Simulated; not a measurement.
System: antiferromagnetic (type II) rock-salt FeO. Method: PBE (plane waves, PAW).

Numerical settings: plane-wave cutoff 520 eV, 14×14×14 k mesh, Fermi–Dirac smearing 0.01 eV, spin-polarised with opposed moments, scalar-relativistic PAW data made under PBE.

Cell (relaxed at this level):

```
CELL_PARAMETERS angstrom
      4.50714     2.48378     2.48378
      2.48378     4.50714     2.48378
      2.48378     2.48378     4.50714
ATOMIC_POSITIONS crystal
  Fe 0.00000 0.00000 0.00000
  Fe 0.50000 0.50000 0.50000
  O  0.25000 0.25000 0.25000
  O  0.75000 0.75000 0.75000
```
Starting moments (μB, in the order of the record's atoms Fe Fe O O): 4.0 -4.0 0.0 0.0.

What does this level give for the bulk modulus B0, magnetic moment (largest site, within a sphere) and pressure derivative B′ of the bulk modulus?


bulk modulus B0: 170 GPa
magnetic moment (largest site, within a sphere): 3.27 μB
pressure derivative B′ of the bulk modulus: 3.9

The run finds no gap.

Measured, for comparison: bulk modulus 179 ± 1 GPa (300 K, copied from a table, unchecked, parameter at 300 K and zero pressure of a thermodynamic fit to measurements, isothermal; as tabulated in BurnMan's mineral tables). Computed (rounded) less measured: bulk modulus not scored (unchecked).

Note: the gap of the solid is closed in this run; this level leaves the solid without a gap, although one is measured; the bulk modulus comes from volumes at which shape and atoms were relaxed.

Moments are spin moments.

Computed values are for the static lattice.

Cost on a shared machine: about 24 core-minutes (a rough figure).
